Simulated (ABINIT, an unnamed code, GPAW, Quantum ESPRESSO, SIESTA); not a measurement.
# One structure in several programs: Sb2Te3 (R-3m, 5 atoms in the cell)

Self-consistent single point.

```
CELL_PARAMETERS angstrom
      2.17348     1.25486    10.69840
     -2.17348     1.25486    10.69840
      0.00000    -2.50972    10.69840
ATOMIC_POSITIONS crystal
  Sb 0.60420 0.60420 0.60420
  Sb 0.39580 0.39580 0.39580
  Te 0.78254 0.78254 0.78254
  Te 0.21746 0.21746 0.21746
  Te 0.00000 0.00000 0.00000
```

Shared settings, as the unnamed code writes them: kpoints.mp_grid.grid = 5 5 5; scf.occupations.method = gaussian; scf.occupations.width = 0.0147 Ry. Potentials and cutoffs stand in the table.

```tsv
code	model	pressure (GPa)	largest force (eV/Å)	cutoff
SIESTA	GGA PBE, numerical atomic orbitals DZP, PseudoDojo PBE standard norm-conserving potentials (rewritten from UPF to PSML)	-0.51	0.394	grid 400 Ry
GPAW	PBE, GPAW PAW datasets PBE (gpaw-data 1.0.1)	-0.95	0.134	600 eV
ABINIT	PBE, PAW (JTH v2.0 PBE PAW)	-0.77	0.095	40 Ry
Quantum ESPRESSO	PBE, PSlibrary PAW (PBE) pseudopotentials	-0.81	0.107	40 Ry
unnamed code	PBE, PAW files	-0.72	0.107	30.9 Ry
```

Size of the force on each atom (eV/Å): Sizes of forces hide their directions: on Te3 and Te4, SIESTA's forces point opposite to those of the plane-wave programs.

```json
[
 {"code": "SIESTA", "Sb1": "0.233", "Sb2": "0.233", "Te3": "0.394", "Te4": "0.394", "Te5": "0.000"},
 {"code": "GPAW", "Sb1": "0.015", "Sb2": "0.015", "Te3": "0.134", "Te4": "0.134", "Te5": "0.000"},
 {"code": "ABINIT", "Sb1": "0.002", "Sb2": "0.002", "Te3": "0.095", "Te4": "0.095", "Te5": "0.000"},
 {"code": "Quantum ESPRESSO", "Sb1": "0.007", "Sb2": "0.007", "Te3": "0.107", "Te4": "0.107", "Te5": "0.000"},
 {"code": "unnamed code", "Sb1": "0.015", "Sb2": "0.015", "Te3": "0.107", "Te4": "0.107", "Te5": "0.000"}
]
```

Spin-orbit coupling is off in all runs.

The spread over the programs that give each value: pressure within 0.44 GPa; largest force within 0.299 eV/Å.

SIESTA uses small atom-centred bases, whose incompleteness enters pressures, forces and empty levels differently from a plane-wave cutoff. The unnamed code's pressure is given at a fixed set of plane waves, as the other plane-wave codes print theirs. In the force vectors, SIESTA (by 0.500) lies more than 0.08 eV/Å from the median of the plane-wave programs.

On the base mesh (4 4 4) the same programs gave: the unnamed code pressure -0.78 GPa; Quantum ESPRESSO pressure -0.87 GPa; ABINIT pressure -0.83 GPa; GPAW pressure -1.02 GPa; SIESTA pressure -0.55 GPa, gap on the mesh 0.317 eV. The forces are not converged with the mesh: on 4 4 4 the unnamed code gives 0.073 eV/Å on Sb and 0.169 eV/Å on the outer Te atoms, so the small forces above hold for the 5 5 5 mesh only.

The starting cell comes from a database of computed structures (which also holds hypothetical and non-ambient phases and stackings), without a prior relaxation at this level. Its lattice was rescaled by a random factor within 2.5 % of one.

Left out of this page: CP2K (on another mesh); Elk (not drawn, or without a comparable value).

Keys are those of the unnamed code.
